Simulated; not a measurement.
**Effect of tensor shear ε_yz = +2.30 % on LaCoO₃**

The reference is LaCoO$_{3}$ (10 atoms a cell; ferromagnetic) in an orthorhombic Imma perovskite structure, not the rhombohedral R-3c one of the real material.

```
LaCoO3
1.0
    4.61656    -2.71131     0.00000
    4.61656     2.71131     0.00000
   -3.07236     0.00000     4.35104
La Co O
2 2 6
Direct
  0.24680   0.75320   0.75000
  0.75320   0.24680   0.25000
  0.00000   0.50000   0.00000
  0.50000   0.00000   0.50000
  0.31219   0.68781   0.25000
  0.68781   0.31219   0.75000
  0.21605   0.21619   0.71605
  0.78395   0.78381   0.28395
  0.78381   0.78395   0.78395
  0.21619   0.21605   0.21605
```

Cartesian axes are those of the cell as printed.

One thing is altered: tensor shear ε_yz = +2.30 % (engineering shear γ = 0.0460), atoms relaxed at fixed cell.

Method: PBEsol, PAW, cutoff 420 eV, scalar-relativistic without spin-orbit coupling. Γ-centred 8×8×8 mesh, Fermi–Dirac width 0.05 eV.

The volume per atom is still 10.89 Å³ and the shortest interatomic distance drops by 0.026 Å to 1.890 Å. The energy goes up by 4.0 meV/atom and the pressure hardly moves (from 0.0 GPa to -0.1 GPa). The band gap remains zero and the magnetic state remains ferromagnetic. The largest site moment is nearly the same (1.0 μB before, 0.9 μB after) and the stress (xx, yy, zz, yz, xz, xy; compression positive) comes out as (-0.2, -0.3, 0.3, -2.5, 0.0, -0.8) GPa (rough).

Final structure:

```
LaCoO3
1.0
    4.61656    -2.71131    -0.06236
    4.61656     2.71131     0.06236
   -3.07236     0.10007     4.35104
La Co O
2 2 6
Direct
  0.24919   0.75412   0.75216
  0.75081   0.24588   0.24784
  0.00000   0.50000   0.00000
  0.50000   0.00000   0.50000
  0.31184   0.68951   0.26978
  0.68816   0.31049   0.73022
  0.22559   0.22823   0.72573
  0.77441   0.77177   0.27427
  0.79077   0.79553   0.79643
  0.20923   0.20447   0.20357
```

Site moments (μB): La 0.0, La 0.0, Co 0.9, Co 0.9, O 0.0, O 0.0, O 0.0, O 0.0, O 0.0, O 0.0.

The k-mesh was thinned below the usual density for a cell of low symmetry. Without a gap, the k-mesh and 0.05 eV smearing of these runs leave anisotropic stresses uncertain by several tenths of a GPa, and small strain energies with them. The reference was relaxed from a distorted triclinic (P-1) start and ended in Imma; stability against distortions that break inversion or need a larger cell is untested. No Hubbard U is applied, and the spin state is the run's own (LaCoO3 ferromagnetic); the real material is a non-magnetic, low-spin insulator at low temperature, unlike the ferromagnetic metal computed here.
